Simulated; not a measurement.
## TiSi2: element substitutions

Take TiSi$_{2}$ (space group Cmcm, No. 63) as the base.

Space group Cmcm (No. 63); a = 3.515 Å, b = 13.348 Å, c = 3.557 Å, α = 90.00°, β = 90.00°, γ = 90.00°

| atom | site | symmetry | x | y | z |
|---|---|---|---|---|---|
| Si | 4c | m2m | 0.0000 | 0.0600 | 0.7500 |
| Si | 4c | m2m | 0.0000 | 0.2504 | 0.2500 |
| Ti | 4c | m2m | 0.0000 | 0.6025 | 0.2500 |
(The calculation used a cell of 6 atoms; values per cell refer to that cell.)

Each row replaces one element on all its sites; cell and atoms are relaxed.

Levels (PAW): PBEsol (420 eV, no SOC); r2SCAN (500 eV, scalar-relativistic without spin-orbit coupling).

Pressures by level, all at the geometries relaxed with PBEsol:

| case | PBEsol | r2SCAN |
|---|---|---|
| base | 0.0 GPa | 2.1 GPa |
| Si → C | 0.0 GPa | 7.1 GPa |
| Si → Re | 0.0 GPa | 4.7 GPa |

Single points use the geometry relaxed with PBEsol. Their cutoffs differ, which shifts pressures a little. Stability against distortions was not tested. As relaxed here, TiC2 and TiRe2 are hypothetical phases, not in the database extracts checked. All final runs are without spin polarisation. TiC2 and TiRe2 changed shape or symmetry markedly on relaxing and may have left the parent's structure type.
